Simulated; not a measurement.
Band offsets of CdTe less MgTe at a (111) junction, both in the zinc blende type (MgTe held in this type, which need not be the stable form) on the lattice of InSb, plain interfaces, from a 6/6 superlattice relaxed at PBE. Every level ran on that geometry; hybrids on coarser meshes.

Methods: PBE (plane waves to 420 eV, PAW); HSE06 (plane waves to 420 eV, PAW); HSE06 with spin-orbit coupling (plane waves to 420 eV, PAW). Geometries and values that name no level are of the first. Values not marked SOC have no spin–orbit coupling. Its k-point mesh 6×6×1, Fermi–Dirac width 0.01 eV. HSE06 ran on meshes of its own (6×6×2, 6×6×1); its edges and gaps are taken over the mesh and over extra points off it, mostly where PBE has its edges.

```json
[
 {"level": "PBE", "valence offset (eV)": "+0.47", "conduction offset (eV)": "-1.06", "alignment": "type I"},
 {"level": "HSE06 edges, PBE line-up", "valence offset (eV)": "?", "conduction offset (eV)": "?", "alignment": "?"},
 {"level": "HSE06", "valence offset (eV)": "?", "conduction offset (eV)": "?", "alignment": "–"},
 {"level": "HSE06+SOC", "valence offset (eV)": "?", "conduction offset (eV)": "?", "alignment": "?"}
]
```

Problem. Some entries are withheld; supply them.

Solution. 
- HSE06 edges, PBE line-up, valence offset (eV): +0.52
- HSE06 edges, PBE line-up, conduction offset (eV): -1.01
- HSE06 edges, PBE line-up, alignment: type I
- HSE06, valence offset (eV): +0.49
- HSE06, conduction offset (eV): -1.03
- HSE06+SOC, valence offset (eV): +0.56
- HSE06+SOC, conduction offset (eV): -1.03
- HSE06+SOC, alignment: type I

Against the last row, PBE's valence offset differs by -0.09 eV and its conduction offset by -0.03 eV (PBE less that row).
